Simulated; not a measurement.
Consider KNbO₃ in the cubic perovskite structure (space group Pm-3m, No. 221; a = 3.996 Å).

Calculations: DFT with r2SCAN, PAW potentials and a 500 eV plane-wave cutoff, without spin-orbit coupling.

Base values:

| Quantity | Result |
|---|---|
| Pressure | 0.01 GPa |
| Gap character | indirect, R → Γ |
| Smallest direct gap | 2.63 eV |

Perturbation: every lattice vector is shortened by 1.17 %; the atoms relax in the strained cell.

What happens to the energy relative to the base, pressure, gap character, mean gap deformation potential ΔEg/Δln V and smallest direct gap?

The energy grows by 10 meV/atom; the pressure increases by 7.457 GPa (0.01 GPa → 7.46 GPa); the gap character remains indirect, R → Γ; the mean gap deformation potential ΔEg/Δln V amounts to -2.4 eV; the smallest direct gap grows by 0.07 eV, from 2.63 eV to 2.70 eV.

Whether these cells are dynamically stable was not tested. Many cubic perovskites are stable only at high temperature; tilts and polar distortions were not tested. This is not the structure that KNbO3 has at room temperature and ambient pressure.
